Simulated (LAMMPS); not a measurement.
Symmetric tilt boundaries about [1-10] in W (bcc) at 0 K, each the lowest of many starting structures.

All values are model results, not measurements: classical force field (static), pair style eam/alloy, file W_zhou.eam.alloy (LAMMPS).

```
rotation (°)      energy   Σ  excess volume  plane
------------  ----------  --  -------------  -----
38.9           2.23 J/m²   9         0.45 Å  (114)
70.5          0.582 J/m²   3         0.10 Å  (112)
109            2.50 J/m²   3         0.38 Å  (111)
130            2.02 J/m²  11         0.25 Å  (332)
```
